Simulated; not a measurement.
Start of a relaxation of SiC/AlN (001) superlattice on SiC, mixed-anion interfaces in a c2x2 pattern (AlN held in this type, which need not be the stable form):

```xyz
96
Lattice="6.1941 0.0000 0.0000 0.0000 6.1941 0.0000 0.0000 0.0000 26.3807" Properties=species:S:1:pos:R:3 pbc="T T T"
N      1.5485     0.0000    26.3807
C      1.5485     3.0970     0.0000
C      4.6456     0.0000     0.0000
N      4.6456     3.0970    26.3807
Si     1.5485     1.5485     1.0950
Si     1.5485     4.6456     1.0950
Si     4.6456     1.5485     1.0950
Si     4.6456     4.6456     1.0950
C      0.0000     1.5485     2.1899
C      0.0000     4.6456     2.1899
C      3.0970     1.5485     2.1899
C      3.0970     4.6456     2.1899
Si     0.0000     0.0000     3.2848
Si     0.0000     3.0970     3.2848
Si     3.0970     0.0000     3.2848
Si     3.0970     3.0970     3.2848
C      1.5485     0.0000     4.3798
C      1.5485     3.0970     4.3798
C      4.6456     0.0000     4.3798
C      4.6456     3.0970     4.3798
Si     1.5485     1.5485     5.4747
Si     1.5485     4.6456     5.4747
Si     4.6456     1.5485     5.4747
Si     4.6456     4.6456     5.4747
C      0.0000     1.5485     6.5697
C      0.0000     4.6456     6.5697
C      3.0970     1.5485     6.5697
C      3.0970     4.6456     6.5697
Si     0.0000     0.0000     7.6646
Si     0.0000     3.0970     7.6646
Si     3.0970     0.0000     7.6646
Si     3.0970     3.0970     7.6646
C      1.5485     0.0000     8.7596
C      1.5485     3.0970     8.7596
C      4.6456     0.0000     8.7596
C      4.6456     3.0970     8.7596
Si     1.5485     1.5485     9.8545
Si     1.5485     4.6456     9.8545
Si     4.6456     1.5485     9.8545
Si     4.6456     4.6456     9.8545
C      0.0000     1.5485    10.9495
C      0.0000     4.6456    10.9495
C      3.0970     1.5485    10.9495
C      3.0970     4.6456    10.9495
Si     0.0000     0.0000    12.0444
Si     0.0000     3.0970    12.0444
Si     3.0970     0.0000    12.0444
Si     3.0970     3.0970    12.0444
N      1.5485     0.0000    13.1394
C      1.5485     3.0970    13.1394
C      4.6456     0.0000    13.1394
N      4.6456     3.0970    13.1394
Al     1.5485     1.5485    14.2428
Al     1.5485     4.6456    14.2428
Al     4.6456     1.5485    14.2428
Al     4.6456     4.6456    14.2428
N      0.0000     1.5485    15.3462
N      0.0000     4.6456    15.3462
N      3.0970     1.5485    15.3462
N      3.0970     4.6456    15.3462
Al     0.0000     0.0000    16.4497
Al     0.0000     3.0970    16.4497
Al     3.0970     0.0000    16.4497
Al     3.0970     3.0970    16.4497
N      1.5485     0.0000    17.5531
N      1.5485     3.0970    17.5531
N      4.6456     0.0000    17.5531
N      4.6456     3.0970    17.5531
Al     1.5485     1.5485    18.6566
Al     1.5485     4.6456    18.6566
Al     4.6456     1.5485    18.6566
Al     4.6456     4.6456    18.6566
N      0.0000     1.5485    19.7600
N      0.0000     4.6456    19.7600
N      3.0970     1.5485    19.7600
N      3.0970     4.6456    19.7600
Al     0.0000     0.0000    20.8635
Al     0.0000     3.0970    20.8635
Al     3.0970     0.0000    20.8635
Al     3.0970     3.0970    20.8635
N      1.5485     0.0000    21.9669
N      1.5485     3.0970    21.9669
N      4.6456     0.0000    21.9669
N      4.6456     3.0970    21.9669
Al     1.5485     1.5485    23.0704
Al     1.5485     4.6456    23.0704
Al     4.6456     1.5485    23.0704
Al     4.6456     4.6456    23.0704
N      0.0000     1.5485    24.1738
N      0.0000     4.6456    24.1738
N      3.0970     1.5485    24.1738
N      3.0970     4.6456    24.1738
Al     0.0000     0.0000    25.2773
Al     0.0000     3.0970    25.2773
Al     3.0970     0.0000    25.2773
Al     3.0970     3.0970    25.2773
```

Calculation: PBE (plane waves to 420 eV, PAW). Spin–orbit coupling is left out. Its k-point mesh 4×4×1, Fermi–Dirac width 0.01 eV.

Held fixed: cell quantities a, b, angles; free forces relaxed under 0.025 eV/Å.

Problem. What does it relax into, and how much energy is released?

Solution. The energy falls by 0.625 eV, and the end has space group P-42m, which the start had and the run cannot lower.

```xyz
96
Lattice="6.1941 0.0000 0.0000 0.0000 6.1941 0.0000 0.0000 0.0000 26.4718" Properties=species:S:1:pos:R:3 pbc="T T T"
N      1.5485     0.0000    26.5637
C      1.5485     3.0971     0.0806
C      4.6456     0.0000     0.0806
N      4.6456     3.0971    26.5637
Si     1.5485     1.5602     1.1209
Si     1.5485     4.6339     1.1209
Si     4.6456     1.5369     1.1209
Si     4.6456     4.6572     1.1209
C      0.0000     1.5485     2.2124
C      0.0000     4.6456     2.2124
C      3.0971     1.5485     2.2124
C      3.0971     4.6456     2.2124
Si    -0.0064     0.0000     3.3081
Si     0.0064     3.0971     3.3081
Si     3.1035     0.0000     3.3081
Si     3.0906     3.0971     3.3081
C      1.5485     0.0000     4.3981
C      1.5485     3.0971     4.4080
C      4.6456     0.0000     4.4080
C      4.6456     3.0971     4.3981
Si     1.5485     1.5482     5.4977
Si     1.5485     4.6459     5.4977
Si     4.6456     1.5489     5.4977
Si     4.6456     4.6453     5.4977
C      0.0000     1.5485     6.5924
C      0.0000     4.6456     6.5924
C      3.0971     1.5485     6.5924
C      3.0971     4.6456     6.5924
Si     0.0003     0.0000     7.6871
Si    -0.0003     3.0971     7.6871
Si     3.0967     0.0000     7.6871
Si     3.0974     3.0971     7.6871
C      1.5485     0.0000     8.7866
C      1.5485     3.0971     8.7768
C      4.6456     0.0000     8.7768
C      4.6456     3.0971     8.7866
Si     1.5485     1.5550     9.8766
Si     1.5485     4.6391     9.8766
Si     4.6456     1.5421     9.8766
Si     4.6456     4.6520     9.8766
C      0.0000     1.5485    10.9723
C      0.0000     4.6456    10.9723
C      3.0971     1.5485    10.9723
C      3.0971     4.6456    10.9723
Si    -0.0117     0.0000    12.0638
Si     0.0117     3.0971    12.0638
Si     3.1087     0.0000    12.0638
Si     3.0854     3.0971    12.0638
N      1.5485     0.0000    13.0928
C      1.5485     3.0971    13.1041
C      4.6456     0.0000    13.1041
N      4.6456     3.0971    13.0928
Al     1.5485     1.5514    14.2888
Al     1.5485     4.6427    14.2888
Al     4.6456     1.5456    14.2888
Al     4.6456     4.6485    14.2888
N      0.0000     1.5485    15.4013
N      0.0000     4.6456    15.4013
N      3.0971     1.5485    15.4013
N      3.0971     4.6456    15.4013
Al    -0.0053     0.0000    16.5082
Al     0.0053     3.0971    16.5082
Al     3.1023     0.0000    16.5082
Al     3.0918     3.0971    16.5082
N      1.5485     0.0000    17.6110
N      1.5485     3.0971    17.6184
N      4.6456     0.0000    17.6184
N      4.6456     3.0971    17.6110
Al     1.5485     1.5478    18.7215
Al     1.5485     4.6463    18.7215
Al     4.6456     1.5493    18.7215
Al     4.6456     4.6448    18.7215
N      0.0000     1.5485    19.8283
N      0.0000     4.6456    19.8283
N      3.0971     1.5485    19.8283
N      3.0971     4.6456    19.8283
Al     0.0008     0.0000    20.9351
Al    -0.0008     3.0971    20.9351
Al     3.0963     0.0000    20.9351
Al     3.0978     3.0971    20.9351
N      1.5485     0.0000    22.0455
N      1.5485     3.0971    22.0381
N      4.6456     0.0000    22.0381
N      4.6456     3.0971    22.0455
Al     1.5485     1.5538    23.1483
Al     1.5485     4.6403    23.1483
Al     4.6456     1.5433    23.1483
Al     4.6456     4.6508    23.1483
N      0.0000     1.5485    24.2553
N      0.0000     4.6456    24.2553
N      3.0971     1.5485    24.2553
N      3.0971     4.6456    24.2553
Al    -0.0029     0.0000    25.3678
Al     0.0029     3.0971    25.3678
Al     3.1000     0.0000    25.3678
Al     3.0941     3.0971    25.3678
```
